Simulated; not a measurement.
Take ZnGeP2 in the chalcopyrite structure (space group I-42d, No. 122) as the base.

```xyz
8
Lattice="-2.7499 2.7499 5.4224 2.7499 -2.7499 5.4224 2.7499 2.7499 -5.4224" Properties=species:S:1:pos:R:3 pbc="T T T"
Zn     0.0000     0.0000     0.0000
Zn     0.0000     2.7499     2.7112
Ge     0.0000     0.0000     5.4224
Ge     2.7499     0.0000     2.7112
P      1.3564     1.3750     6.7780
P      1.3750    -1.3564     4.0668
P      1.3936     1.3750     1.3556
P      1.3750     4.1063    -1.3556
```

Cartesian axes are those of the cell as printed.

Method: PBE (plane waves to 420 eV, PAW, no SOC).

Strains are applied to the cell and any free atomic positions relax.

One change was made to it. Results:

```json
[
 {"quantity": "shortest interatomic distance", "base": "2.360 Å", "after": "2.364 Å"},
 {"quantity": "pressure (mean of the normal stresses, compression positive)", "base": "0.00 GPa", "after": "-0.54 GPa"},
 {"quantity": "energy relative to the base (free energy F)", "base": "0 meV/atom", "after": "+0.4 meV/atom"}
]
```

Question: What was done to the base?
A. uniaxial strain ε_xx = +0.75 %
B. uniaxial strain ε_xx = +3.00 %
C. uniaxial strain ε_xx = +2.25 %
D. uniaxial strain ε_xx = +1.50 %

Answer: A, uniaxial strain ε_xx = +0.75 %. For comparison, the energy relative to the base in the other runs: uniaxial strain ε_xx = +2.25 % gives +3.8 meV/atom; uniaxial strain ε_xx = +1.50 % gives +1.7 meV/atom; uniaxial strain ε_xx = +3.00 % gives +6.7 meV/atom.

No phonon test of stability was made.

The program is a first-principles code.
